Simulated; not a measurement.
The reference is Li$_{2}$Ca in the cubic Laves (MgCu2 type) structure (space group Fd-3m, No. 227; a = 8.673 Å). Axes: x, y, z lie along the cube axes.

Level of theory: PBEsol, PAW, 420 eV (scalar-relativistic without spin-orbit coupling).

Before the change:

| Quantity | Value |
|---|---|
| Pressure | 0.0 GPa |
| Shortest interatomic distance | 5.795 bohr |
| Band gap | zero |

The change: the cell is compressed by 2.98 % along z with no lateral relaxation, atoms relaxed at fixed cell.

Task: What does the calculation give for the energy relative to the base after the change?

Result: The energy grows by 2.0 meV/atom.

Task: What does the calculation give for the pressure after the change?

Result: The pressure (mean of the normal stresses, compression positive) goes from zero to 0.5 GPa.

Task: What does the calculation give for the shortest interatomic distance after the change?

Result: The shortest interatomic distance drops by 0.086 bohr, from 5.795 bohr to 5.709 bohr.

Task: What happens to the band gap?

Result: The band gap remains zero.

Without a gap, meshes like the base's 9×9×9 leave anisotropic stresses uncertain by several tenths of a GPa, and small strain energies with them. The cells carry an imposed strain or load. Stability against distortions was not tested.
